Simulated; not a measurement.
## Effect of x(Re) = 0.75, 12 atoms, P-6m2 on WS2

Take WS2 in the 2H-MoS2 type structure (space group P6_3/mmc, No. 194; a = 3.1541 Å, c = 12.1373 Å; layered, stacked along the Cartesian z axis) as the base.

The other end (x = 1) is ReS$_{2}$ (space group P6_3/mmc, No. 194; a hypothetical phase, not in the database extracts checked; layered, stacked along the Cartesian z axis): 16.69 Å³/atom, gap zero; this end may not be an ambient phase.

The change: a fraction x = 0.75 of the W sites is given to Re, ordered in a cell of 12 atoms (starting symmetry P-6m2) and fully relaxed.

Computed with PBE-D3(BJ) (plane waves to 420 eV, PAW, no SOC). Γ-centred 17×17×2 mesh, Fermi–Dirac width 0.05 eV, for the changed cell.

The volume per atom drops by 0.48 Å³ (17.43 Å³ → 16.95 Å³) and the density increases by 0.28 g/cm³, from 7.88 g/cm³ to 8.16 g/cm³. The shortest interatomic distance drops by 0.025 Å (2.407 Å → 2.382 Å) and the band gap becomes zero (base: 0.88 eV). The mixing energy comes out as 0.00 eV/atom (to 0.01 eV only: unlike meshes or grids) (against an end that may be hypothetical) and the mean first-shell distances comes out as W–S 2.405 Å (end compound 2.407 Å), Re–S 2.398 Å (end compound 2.400 Å).

Final structure:

```xyz
12
Lattice="3.1356 0.0000 0.0000 -1.5678 2.7155 0.0000 0.0000 0.0000 23.8901" Properties=species:S:1:pos:R:3 pbc="T T T"
Re     1.5678     0.9052     5.9233
Re     1.5678     0.9052    17.9668
W      0.0000     1.8103    11.9450
Re     0.0000     1.8103     0.0000
S      1.5678     0.9052    10.3612
S      1.5678     0.9052    22.3167
S      0.0000     1.8103     4.3259
S      0.0000     1.8103    16.4181
S      0.0000     1.8103     7.4720
S      0.0000     1.8103    19.5642
S      1.5678     0.9052    13.5289
S      1.5678     0.9052     1.5734
```

Each cell is one ordered arrangement of few atoms, which overstates ordering effects compared with a random alloy. Spin-orbit coupling, missing from the scalar runs, can matter with W. No phonon test of stability was made. All final runs are without spin polarisation. An odd electron count without spin: Re3WS8. Re3WS8 and ReS2 have a high density of states at the Fermi level and may be magnetic at this level.

The program is a first-principles code.
